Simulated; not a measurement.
Start from Si in the diamond structure (space group Fd-3m, No. 227; a = 5.4703 Å). Axes: x, y, z lie along the cube axes.

All numbers come from Kohn–Sham DFT with the PBE functional, run with PAW and 420 eV plane waves, no spin-orbit coupling.

The change: tensor shear ε_xy = +1.71 % (engineering shear γ = 0.0342); the atoms relax in the strained cell.

Task: Predict the stress tensor and what it implies for the stiffness.

Result: Stress of the strained cell less that of the base (GPa, compression positive):
```
   0.05   -2.54    0.00
  -2.54    0.05    0.00
   0.00    0.00   -0.03
```

Then −Δσ/γ with γ = 2ε = 0.0342 gives secant stiffness values (nonlinear terms included at this strain): C66 ≈ 74 GPa.

As a check, the harmonic strain energy −½ V₀ Δσ:ε is 5.5 meV/atom; the computed energy rise is 5.5 meV/atom.

Whether these cells are dynamically stable was not tested.
